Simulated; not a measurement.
Checking a run of the unnamed code on Sr2Y (Fd-3m, 6 atoms in the cell). The aim is a self-consistent single point with DFT, PBE, plane waves, default PAW files.

This input was run:

Unnamed-code input:
```yaml
crystal:
  lattice:
    - [0.000000, 5.319948, 5.319948]
    - [5.319948, 0.000000, 5.319948]
    - [5.319948, 5.319948, 0.000000]
  atoms:
    - { symbol: Sr, position: [0.125000, 0.125000, 0.125000] }
    - { symbol: Sr, position: [0.625000, 0.125000, 0.125000] }
    - { symbol: Sr, position: [0.125000, 0.625000, 0.125000] }
    - { symbol: Sr, position: [0.125000, 0.125000, 0.625000] }
    - { symbol: Y, position: [0.750000, 0.750000, 0.750000] }
    - { symbol: Y, position: [0.500000, 0.500000, 0.500000] }
basis:
  ecutwfc: 420.0
  ecutrho_ratio: 1
kpoints:
  mp_grid:
    grid: [6, 6, 6]
hamiltonian:
  xc: pbe
  pseudopotentials:
    kind: paw
scf:
  occupations:
    method: fermi_dirac
    width: 0.1
output:
  forces: true
  eigenvalues: true
  stress: true
```

Output, abridged:

```
WARN basis.ecutrho_ratio = 1 (ecutrho = 420 eV) is below the records' recommended cutoff
settings of this run that can trade accuracy for cost: basis.ecutrho_ratio < 4. Do not mix this run's numbers with those of runs without the same settings …
WARN dft: RAYON_NUM_THREADS=1 ignored (pool sized by the plan → 1); use --threads N
Pseudopotentials: kind: paw
Pseudopotential: Sr, paw, valence charge 10
Pseudopotential: Y, paw, valence charge 11
Crystal: 6 atoms, lattice volume = 301.129 Å³
Basis set: ecut = 420 eV, 5961 PW (Γ), exchange–correlation on 80×80×80 points (8 copies of the dense FFT grid, shifted against one another)
Bands: 38, of which v1, the nominal top of the filled ones, is band 31 counted from 1 (30 counted from 0)
Symmetry: 48 space group operations
Space group: Fd-3m (ITA 227), of the structure as read, at distance tolerance 6.7e-5 Å
k-points: 16 of 216
Initial density: superposition of atomic densities (neutral atoms: chi_scale 0, normalization atom), corrected by the library's trained network
Initial wavefunctions: pseudopotential atomic-orbital guess
Eigensolver: davidson
Functional: x = pbe(κ = 0.804, μ = 0.2195149727645171), c = pbe(β = 0.06672455060314922)
SCF iter   1: F=—  HF=-21871.947015 eV  |F-HF|=—  |Δ(HF+E_count)|=         —  Δρ=3.74e-3  dr2=1.11e-1  ethr=1.77e-3  ⟨swp⟩=10.6  Hψ=6922  notcnv=0
all-band conjugate gradients solve this SCF's bands
automatic band count: the SCF goes on with 45 bands, as 38 were too few: the levels above may hold too much charge
preconditioner: auto → Kerker (q_TF=auto, 2.097 Å⁻¹)
   [... lines left out ...]
SCF iter   6: F=—  HF=-21871.973246 eV  |F-HF|=—  |Δ(HF+E_count)|=   1.68e-6  Δρ=2.20e-5  dr2=7.88e-7  ethr=6.34e-8  ⟨swp⟩=2.0  Hψ=1232  notcnv=0
SCF iter   7: F=—  HF=-21871.973246 eV  |F-HF|=—  |Δ(HF+E_count)|=   8.78e-7  Δρ=5.04e-6  dr2=1.05e-7  ethr=1.61e-10  ⟨swp⟩=9.5  Hψ=3782  notcnv=0
SCF iter   8: F=-21871.973246 eV  HF=-21871.973246 eV  |F-HF|=1.96e-10  |Δ(HF+E_count)|=   2.06e-8  Δρ=1.14e-6  dr2=6.61e-9  ethr=1.61e-10  ⟨swp⟩=4.9  Hψ=2244  notcnv=0
SCF 1 converged in 8 iterations: F = -21871.973246 eV  dr2 = 6.61e-9
Free energy (F): -21871.973246 eV
Internal energy: -21871.470510 eV  (E = F + TS)
E sigma→0 (E₀):  -21871.721878 eV
Entropy (-TS):   -0.502737 eV (-83.789 meV/atom)
Fermi energy:    5.652181 eV
--- Forces (eV/Å), atoms counted from 1 ---
  atom   1  Sr     0.00000000    -0.00000000    -0.00000000
   [... zero for the other atoms too ...]
--- Stress (GPa, compression-positive) ---
        0.646981       0.000000       0.000000
       -0.000000       0.646981      -0.000000
        0.000000      -0.000000       0.646981
  P = ⅓ Tr σ = 0.6470 GPa (6.470 kbar)
  The stress holds the Pulay correction, which leaves out the density cutoff's part. Without it, at fixed plane waves, as pw.x and ABINIT print it …
settings of this run that can trade accuracy for cost: basis.ecutrho_ratio < 4. Do not mix this run's numbers with those of runs without the same settings …
```

**Question.** Is this run sound? If not, what is wrong?

**Answer.** The run is not sound. The fault is a density cutoff or grid that is too coarse. The charge density holds wave vectors up to twice those of the orbitals (four times the energy cutoff), and hard augmentation charges can need more still. To fix it, restore the density cutoff. The run converged in 8 iterations without an error; against the sound input the free energy goes down by 84.5 meV/atom and the pressure goes from -1.21 to 0.65 GPa. The full log also holds (shortened here): “WARN basis.ecutrho_ratio = 1 (ecutrho = 420 eV) is below the records' recommended cutoff”. At a fixed set of plane waves, without the program's Pulay estimate, the pressure is 0.60 GPa against -1.21 GPa.

An input that runs soundly differs in these lines (not the only fix; some lines may just follow from the change or write a value another way):
```diff
-  ecutrho_ratio: 1
```

With that input, the run converged in 7 iterations: free energy E − TS (on the zero of these files) -21871.4661 eV; Fermi level (on the code's own zero) 5.60 eV; pressure -1.21 GPa (DFT, PBE, plane waves, default PAW files).

On the sound input: the starting cell was generated: these elements placed on a structure prototype, without a prior relaxation; it need not be a known phase or ordering of this composition. Its lattice was rescaled by a random factor within 2.5 % of one. The unnamed code's pressure includes its estimate of the finite-basis (Pulay) stress.
